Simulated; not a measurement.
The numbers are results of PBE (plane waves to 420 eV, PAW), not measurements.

Plane-averaged electrostatic potential energy along the normal, in eV from the Fermi level, for a constructed model of the (110) surface of bcc Mo, a layer of Pt in place of the third plane (bottom of the slab: a bare face, its two planes held):

(z (Å), V (eV)): (3.66, 4.67); (3.94, 4.66); (4.22, 4.66); (4.50, 4.65); (4.78, 4.64); (5.06, 4.61); (5.34, 4.56); (5.62, 4.45); (5.91, 4.24); (6.19, 3.84); (6.47, 3.06); (6.75, 1.58); (7.03, -1.37); (7.31, -7.75); (7.59, -16.31); (7.88, -22.29); (8.16, -22.39); (8.44, -16.57); (8.72, -8.18); (9.00, -2.65); (9.28, -2.78); (9.56, -8.54); (9.84, -17.08); (10.12, -22.90); (10.41, -22.66); (10.69, -16.50); (10.97, -8.03); (11.25, -2.82); (11.53, -3.53); (11.81, -9.93); (12.09, -18.28); (12.38, -23.21); (12.66, -21.97); (12.94, -15.20); (13.22, -6.80); (13.50, -2.01); (13.78, -2.70); (14.06, -9.54); (14.34, -17.99); (14.62, -22.53); (14.91, -20.88); (15.19, -13.84); (15.47, -5.30); (15.75, -1.47); (16.03, -3.37); (16.31, -10.33); (16.59, -18.73); (16.88, -23.43); (17.16, -21.85); (17.44, -14.93); (17.72, -6.91); (18.00, -3.48); (18.28, -6.98); (18.56, -14.92); (18.84, -21.62); (19.12, -22.92); (19.41, -18.00); (19.69, -9.60); (19.97, -2.46); (20.25, 1.02); (20.53, 2.68); (20.81, 3.54); (21.09, 3.99); (21.38, 4.23); (21.66, 4.34); (21.94, 4.40); (22.22, 4.44); (22.50, 4.45); (22.78, 4.46); (23.06, 4.46); (23.34, 4.47)

Slab: 6 atoms, 11.0 Å thick at the start with caps and adatoms (thin: gaps and levels are the slab's own); k 14x14x1, smearing 0.1 eV, dipole-corrected; 2 atoms held, the rest relaxed; held to the start's symmetry, so lower structures may exist; no spin, no spin-orbit, no U. In PBE it is, or lies within 0.01 eV a 1x1 cell of, the lowest of the 2 structures of its composition computed so far; larger cells were not tried.

The depths of the wells at the atomic planes depend on the PAW potentials, which are smoothed near the nuclei; the levels in the vacuum don't hang on that smoothing directly.

The vacuum level lies 4.47 eV above the Fermi level over the top face and 4.67 eV above it under the bottom face.
